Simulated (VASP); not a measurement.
# AlN: band gap against strain

AlN (wurtzite, P6_3mc, 10.458 Å³/atom and stress up to 0.12 GPa in the relaxed cell, c along z) under an equal strain ε along x and y, with z held. PBEsol in VASP (plane waves, PAW), 600 eV, 12×12×6 Γ-centred mesh, Gaussian smearing 0.05 eV; ions are relaxed, or left where forces stay under 0.02 eV/Å, within the symmetry of each cell. Gaps are the smallest on the run's k-mesh, which can miss an edge that lies off it, without spin-orbit coupling; in all rows the valence edge lies at Γ and the conduction edge at Γ.

Here s stands for strain and Eg for gap.

| strain (%) | gap (eV) |
|---|---|
| -3.00 | ? |
| -1.50 | 4.460 |
| -1.00 | 4.344 |
| -0.50 | 4.229 |
| 0.00 | 4.115 |

The 4 complete rows are fitted with a straight line, Eg against s. Means: s -0.75000, Eg 4.2870. About the means, the sum of products is -0.28750 and the sum of squares of s is 1.2500; the slope is their ratio. Least squares gives Eg = 4.1145 - 0.23000·s. Residuals (row less fit): 0.0005, -0.0005, -0.0005, 0.0005; standard error 0.0007 (degrees of freedom: 2). Over these rows the gap moves by -23.00 ± 0.06 eV per unit strain.

**Question.** Predict the withheld Eg at s = -3.00 from the fit, and compare with the calculation.

**Answer.** Eg = 4.1145 - 0.23000 × (-3.0) = 4.8045 eV. The calculation gives 4.750 eV, 0.0545 eV below the prediction (8.6 % of the range of Eg in the table). The row lies outside the fitted rows, so this is an extrapolation. From the scatter of the fitted rows alone, a prediction at this place has a standard error of 0.0016 eV, so the miss is 34.1 times that.

A polynomial of degree 2 through the 6 other runs of the series gives 4.800 there, so a smooth further term doesn't account for the miss: as both edges stay at Γ, another band there may take over. Rows are the converged runs of the series near zero and its far end; series whose fitted rows scatter by over a few per cent of the range, as at a crossing or softening among them, aren't shown in this form, nor equations of state whose B0' disagrees with the runs' pressures. Most that stay on the fit to the last digits aren't either.
